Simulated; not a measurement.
Consider AlP in the zinc blende structure (space group F-43m, No. 216; a = 5.4786 Å). Axes: x, y, z lie along the cube axes.

Computed with r2SCAN, without spin-orbit coupling.

Strains are applied to the cell and any free atomic positions relax; under biaxial strain the out-of-plane vector relaxes too.

One change was made to it. Results:

The valence-band top at Γ (three highest levels, from the VBM) becomes 0.00, -0.26, -0.26 eV (base: 0.00, 0.00, 0.00 eV); the smallest direct gap grows by 0.08 eV (3.91 eV → 3.99 eV); the pressure (mean of the normal stresses, compression positive) goes from zero to 5.41 GPa; the shortest interatomic distance drops by 0.041 Å, from 2.372 Å to 2.331 Å; the band gap drops by 0.473 eV to 1.45 eV.

Name the change that was made.
A) strain tensor (xx, yy, zz, yz, xz, xy) = (+0.42, −0.76, +0.18, +0.94, −1.23, +0.35) %
B) strain tensor (xx, yy, zz, yz, xz, xy) = (+0.51, −1.18, +3.42, +0.27, +0.52, +0.84) %
C) uniaxial strain ε_xx = −5.34 %
D) strain tensor (xx, yy, zz, yz, xz, xy) = (−0.44, −2.39, −1.50, +0.66, +0.74, −2.49) %
E) biaxial strain −2.45 %, plane normal [111], relaxed out of plane

C, uniaxial strain ε_xx = −5.34 %. For comparison, the valence-band top at Γ in the other runs: strain tensor (xx, yy, zz, yz, xz, xy) = (+0.42, −0.76, +0.18, +0.94, −1.23, +0.35) % gives 0.00, -0.16, -0.27 eV; strain tensor (xx, yy, zz, yz, xz, xy) = (+0.51, −1.18, +3.42, +0.27, +0.52, +0.84) % gives 0.00, -0.15, -0.29 eV; strain tensor (xx, yy, zz, yz, xz, xy) = (−0.44, −2.39, −1.50, +0.66, +0.74, −2.49) % gives 0.00, -0.32, -0.51 eV; biaxial strain −2.45 %, plane normal [111], relaxed out of plane gives 0.00, 0.00, -0.37 eV.

Stability against distortions was not tested.
